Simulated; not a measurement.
rock-salt TiN (1 1 0) on alpha cristobalite (1 0 0), 1 O on N sites at each interface (film strained to the substrate, faces as cut)

A periodic stack without vacuum, rock-salt TiN (1 1 0) on alpha cristobalite (1 0 0), 1 O on N sites at each interface (film strained to the substrate, faces as cut): substrate slab Si10O22, film O2N16Ti18, surface cells [[0, 1], [-1, 0]] and [[-1, 2], [-1, -1]], film strained by -3.5 and -2.3 %, faces O/O and NTi/NTi as cut (like faces can put a slab off its formula).

The start was prepared with a machine-learned potential, and the result is one local minimum, with the in-plane cell held and forces under 0.04 eV/Å; the film can end far from its bulk form.

Level of theory: PBE (plane waves to 420 eV, PAW). Spin–orbit coupling is left out; the runs are not spin-polarised; PBE gaps are too small against experiment. Its k-point mesh 4×5×1, Fermi–Dirac width 0.05 eV.

```
Property                                                                                   Value
-------------------------------------------------------------------------------  ---------------
interface area                                                                           36.1 Å²
period                                                                                   23.50 Å
gaps between the outermost planes at the two interfaces                          1.47 and 1.43 Å
O–Ti contacts across the interfaces within 1.22 times the sum of covalent radii   8, mean 2.07 Å
```

```yaml
crystal:
  lattice:
    - [7.09888, 0.00017, -0.00236]
    - [-0.00009, 5.08287, 0.04326]
    - [-2.36361, -1.06260, 23.49502]
  atoms:
    - { symbol: Si, position: [0.88371, 0.94617, 0.10083] }
    - { symbol: Si, position: [0.64762, 0.42716, 0.10136] }
    - { symbol: O, position: [0.91939, 0.97432, 0.03407] }
    - { symbol: O, position: [0.71675, 0.73240, 0.10715] }
    - { symbol: O, position: [0.57956, 0.33931, 0.03500] }
    - { symbol: O, position: [0.81877, 0.23347, 0.12518] }
    - { symbol: O, position: [0.07639, 0.86127, 0.13832] }
    - { symbol: O, position: [0.47160, 0.39812, 0.13958] }
    - { symbol: Si, position: [0.95145, 0.00096, 0.30940] }
    - { symbol: Si, position: [0.41541, 0.34833, 0.20343] }
    - { symbol: Si, position: [0.71800, 0.49883, 0.30980] }
    - { symbol: Si, position: [0.17921, 0.84396, 0.20289] }
    - { symbol: O, position: [0.04314, 0.93057, 0.25084] }
    - { symbol: O, position: [0.76589, 0.81224, 0.30998] }
    - { symbol: O, position: [0.58468, 0.42304, 0.25202] }
    - { symbol: O, position: [0.90472, 0.31397, 0.30946] }
    - { symbol: O, position: [0.36285, 0.03911, 0.20881] }
    - { symbol: O, position: [0.08648, 0.95019, 0.36709] }
    - { symbol: O, position: [0.23682, 0.53891, 0.21337] }
    - { symbol: O, position: [0.62502, 0.44029, 0.36771] }
    - { symbol: Si, position: [0.02406, 0.01158, 0.51884] }
    - { symbol: Si, position: [0.48725, 0.38267, 0.41610] }
    - { symbol: Si, position: [0.78580, 0.49200, 0.51891] }
    - { symbol: Si, position: [0.25137, 0.87820, 0.41592] }
    - { symbol: O, position: [0.18884, 0.91567, 0.48013] }
    - { symbol: O, position: [0.85435, 0.79418, 0.51382] }
    - { symbol: O, position: [0.58491, 0.45568, 0.47997] }
    - { symbol: O, position: [0.93995, 0.28940, 0.49482] }
    - { symbol: O, position: [0.43178, 0.07137, 0.41096] }
    - { symbol: O, position: [0.10987, 0.06424, 0.58515] }
    - { symbol: O, position: [0.30196, 0.56944, 0.40550] }
    - { symbol: O, position: [0.75797, 0.42319, 0.58479] }
    - { symbol: O, position: [0.45607, 0.25501, 0.65291] }
    - { symbol: N, position: [0.78442, 0.91998, 0.65162] }
    - { symbol: N, position: [0.12749, 0.58910, 0.65130] }
    - { symbol: N, position: [0.14336, 0.09783, 0.71104] }
    - { symbol: N, position: [0.47524, 0.76452, 0.71004] }
    - { symbol: N, position: [0.80791, 0.43159, 0.71109] }
    - { symbol: N, position: [0.16533, 0.60953, 0.77774] }
    - { symbol: N, position: [0.49855, 0.27553, 0.77810] }
    - { symbol: N, position: [0.83049, 0.94323, 0.77811] }
    - { symbol: N, position: [0.85314, 0.45387, 0.84155] }
    - { symbol: N, position: [0.18587, 0.11995, 0.84179] }
    - { symbol: N, position: [0.51916, 0.78678, 0.84178] }
    - { symbol: N, position: [0.87481, 0.96701, 0.90884] }
    - { symbol: N, position: [0.20927, 0.63137, 0.90944] }
    - { symbol: N, position: [0.54125, 0.29612, 0.90916] }
    - { symbol: O, position: [0.55978, 0.80781, 0.96581] }
    - { symbol: N, position: [0.89454, 0.47676, 0.96847] }
    - { symbol: N, position: [0.23124, 0.14059, 0.96883] }
    - { symbol: Ti, position: [0.30669, 0.43620, 0.71154] }
    - { symbol: Ti, position: [0.64489, 0.09421, 0.71132] }
    - { symbol: Ti, position: [0.97582, 0.76409, 0.71144] }
    - { symbol: Ti, position: [0.27168, 0.91932, 0.65071] }
    - { symbol: Ti, position: [0.63907, 0.58921, 0.65093] }
    - { symbol: Ti, position: [0.95412, 0.25433, 0.64779] }
    - { symbol: Ti, position: [0.02104, 0.78498, 0.84353] }
    - { symbol: Ti, position: [0.35282, 0.45531, 0.84413] }
    - { symbol: Ti, position: [0.68717, 0.12141, 0.84521] }
    - { symbol: Ti, position: [0.99671, 0.27540, 0.77516] }
    - { symbol: Ti, position: [0.33246, 0.94098, 0.77568] }
    - { symbol: Ti, position: [0.66250, 0.61079, 0.77547] }
    - { symbol: Ti, position: [0.74007, 0.16551, 0.97306] }
    - { symbol: Ti, position: [0.05153, 0.82230, 0.96811] }
    - { symbol: Ti, position: [0.39789, 0.44725, 0.96877] }
    - { symbol: Ti, position: [0.70827, 0.62954, 0.90737] }
    - { symbol: Ti, position: [0.04300, 0.30235, 0.90888] }
    - { symbol: Ti, position: [0.37278, 0.96157, 0.90813] }
```
